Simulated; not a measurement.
# Thickness series in Ba

Base system: Ba in the bcc (W type) structure (space group Im-3m, No. 229; a = 4.8819 Å). Axes: x, y, z lie along the cube axes.

Free-standing slabs (1 atom(s) a layer) normal to [110] with 15 Å of vacuum; in-plane cell held at bulk.

Calculations: Kohn–Sham DFT with the PBEsol functional, run with PAW and 420 eV plane waves, scalar-relativistic without spin-orbit coupling.

Notes on the quantities. excess energy per area of both faces: slab less bulk energy over the cell's area: twice a surface energy; uncertain by up to 0.07 J/m²; layer's space group: with vacuum.

```tsv
case	excess energy per area of both faces	layer's space group	thickness between the outermost nuclei	shortest interatomic distance
base	–	–	–	4.228 Å
1 layer	–	Cmmm (No. 65)	–	4.228 Å
2 layers	0.72 J/m²	Cmme (No. 67)	3.32 Å	4.117 Å
3 layers	0.74 J/m²	Cmmm (No. 65)	6.78 Å	4.175 Å
4 layers	0.74 J/m²	Cmme (No. 67)	10.22 Å	4.169 Å
5 layers	0.74 J/m²	Cmmm (No. 65)	13.67 Å	4.171 Å
6 layers	0.74 J/m²	Cmme (No. 67)	17.14 Å	4.174 Å
7 layers	0.7 J/m²	Cmmm (No. 65)	20.59 Å	4.172 Å
```

The excess energy carries the mismatch between the slab's and the bulk's meshes. Whether these cells are dynamically stable was not tested.
